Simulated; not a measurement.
```yaml
crystal:
  lattice:
    - [2.93959, 0.00000, 0.00000]
    - [-1.46979, 2.54576, 0.00000]
    - [0.00000, 0.00000, 25.69839]
  atoms:
    - { symbol: Ti, position: [0.00000, 0.00000, 0.00084] }
    - { symbol: Ti, position: [0.33333, 0.66667, 0.09183] }
    - { symbol: Ti, position: [0.00000, 0.00000, 0.18278] }
    - { symbol: Ti, position: [0.33333, 0.66667, 0.27321] }
    - { symbol: Ti, position: [0.00000, 0.00000, 0.36382] }
    - { symbol: Ti, position: [0.33333, 0.66667, 0.45437] }
    - { symbol: Ti, position: [0.00000, 0.00000, 0.54498] }
    - { symbol: Ti, position: [0.33333, 0.66667, 0.63541] }
    - { symbol: Ti, position: [0.00000, 0.00000, 0.72635] }
    - { symbol: Ti, position: [0.33333, 0.66667, 0.81734] }
    - { symbol: Ti, position: [0.66667, 0.33333, 0.90909] }
```

These are PBE (plane waves to 420 eV, PAW) values and carry that method's errors. Scalar-relativistic, without spin–orbit coupling; the runs are not spin-polarised. Its k-point mesh 27×27×4, Fermi–Dirac width 0.1 eV.

Task: This stack holds a planar fault. Which, and at what energy?

Result: 1 × E fault in 2H of Ti, layers chhhhhhhhcc; about 425 mJ/m² each.
